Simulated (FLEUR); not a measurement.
A self-consistent single point of MgO (I4mm, 2 atoms in the cell) with FLEUR.

Computed with FLEUR with PBE, all-electron FLAPW (FLEUR), scalar-relativistic valence.

```
MgO
1.0
    0.00000     2.09869     2.09869
    2.09869     0.00000     2.09869
    2.09869     2.09869     0.00000
Mg O
1 1
Direct
  0.01191   0.01191   0.98809
  0.50000   0.50000   0.50000
```

Reference input (self-consistent single point, DFT, PBE, all-electron FLAPW (FLEUR), scalar-relativistic valence): Kmax = 4.2 1/bohr; GmaxXC = 14.7 1/bohr; xcFunctional = pbe; jspins = 1; l_soc = F; mode = hist; fermiSmearingEnergy = 0.00073499 Htr; mesh (inpgen div1-3) = 6 6 6; inpgen gamma flag = true; Gmax = 14.7 1/bohr; numbands = 0; maxIterBroyd = 40. This run's input differs from it in these lines:

```diff
@@ -14,3 +14,3 @@
 &comp jspins=1 /
-&kpt div1=6 div2=6 div3=6 gamma=t /
+&kpt div1=8 div2=8 div3=8 /
 &end /
```

Output (repeated stretches shortened):

```
 Iteration:     1   Distance:      25.10875502 me/bohr^3
 Iteration:     2   Distance:      21.53503449 me/bohr^3
 Iteration:     3   Distance:       7.47498316 me/bohr^3
 Iteration:     4   Distance:       4.53419428 me/bohr^3
 Iteration:     5   Distance:       0.64062916 me/bohr^3
   [... 6 lines left out ...]
 Iteration:    12   Distance:       0.00032820 me/bohr^3
 Iteration:    13   Distance:       0.00012033 me/bohr^3
 Iteration:    14   Distance:       0.00002043 me/bohr^3
 Iteration:    15   Distance:       0.00000204 me/bohr^3
 Reset of history
 Run finished successfully
 Stop message:
   Structural relaxation: new displacements generated

[file out, last iteration]
             iter=     16
[...]
          total density-effective poten   -4.1663035456E+02
          total charge density-energy d   -2.5144190534E+01
 Updated energy parameters for spin:           1
[...]
 fermi energy and band-weighting factors:

[...]
FERMIE:
          first approx. to ef    (T=0)  :   0.187988 htr   (energy of the highest occ. eigenvalue)
          number of occ. states  (T=0)  :       1152
          first approx. to seigv (T=0)  : -12.492319 htr
          sum of weights of occ. states :   8.000000
          sum of semicore charge        :   0.000000 e
FERHIS:  Fermi-Energy by histogram:
          bandgap                     :   0.192097 htr
   [... lines left out ...]
          charge neutrality (T=0)     :   0.000000    (zero if the highest occ. eigenvalue is "entirely" occupied)
 Direct bandgap for spin            1 :   0.19209732139563354       Htr
 ---->    free energy=                      -275.7145636696 htr
   [... lines left out ...]
      extrapolation for T->0
 ---->    total electron energy=            -275.7145636696 htr
 ***** TOTAL FORCES ON ATOMS *****
 TOTAL FORCE FOR ATOM TYPE=  1  X=  0.000   Y=  0.000   Z=  0.094
                       FX_TOT= 0.000000 FY_TOT= 0.000000 FZ_TOT=-0.005762
 TOTAL FORCE FOR ATOM TYPE=  2  X=  3.966   Y=  3.966   Z=  3.966
                       FX_TOT= 0.000000 FY_TOT= 0.000000 FZ_TOT= 0.005745
```

The run converged in 15 iterations. FLEUR gives forces in its relaxation mode, with a further iteration, so its stop message speaks of a relaxation. Against the reference run the free energy is nearly the same (within 1 meV/atom), the largest force stays at 0.296 eV/Å and the gap on the mesh goes from 4.933 to 5.227 eV.

The starting cell has typed, rounded lattice constants, without a prior relaxation at this level. Its lattice was rescaled by up to half a per cent. One atom was moved a little off its site on purpose. Values depend on the basis (sphere radii, cutoffs, local orbitals), which need not be converged. Another mesh or the band path of this cell gives a smaller gap, so this value is not converged in the mesh.

Cost on one core of a shared machine: roughly 80 s.
